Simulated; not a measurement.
Data:

```
CELL_PARAMETERS angstrom
      5.02992     0.00000     0.00000
      0.00000     5.02992     0.00000
      0.00000     0.00000     7.01278
ATOMIC_POSITIONS crystal
  Si 0.70223 0.70223 0.50000
  Si 0.79777 0.20223 0.75000
  Si 0.29777 0.29777 0.00000
  Si 0.20223 0.79777 0.25000
  O  0.89872 0.76029 0.32199
  O  0.73971 0.39872 0.57199
  O  0.10128 0.23971 0.82199
  O  0.26029 0.60128 0.07199
  O  0.39872 0.73971 0.42801
  O  0.23971 0.10128 0.17801
  O  0.60128 0.26029 0.92801
  O  0.76029 0.89872 0.67801
```

Computed with PBEsol, rigid bands (plane waves, PAW, scalar-relativistic). How the cell was made: cell and atoms relaxed with PBEsol.

Question: What conductivity effective mass do dilute electrons have at 300 K?

Answer: 0.55 mₑ.

Question: What conductivity effective mass do dilute holes have at 300 K?

Answer: 2.5 (x), 2.5 (y), 2.2 (z) mₑ.

Question: And the band gap?

Answer: 5.57 eV at this level; semilocal functionals usually fall short of the measured gap.

Rigid bands, one relaxation time for all states, no polarons. Spin-orbit coupling is left out; where it splits the top of the valence band it changes the hole mass and lowers the gap by about a third of the splitting.

SiO2 (P4_12_12) is not the form stable at room temperature and pressure; it is a metastable, high-pressure, high- or low-temperature or hypothetical form.
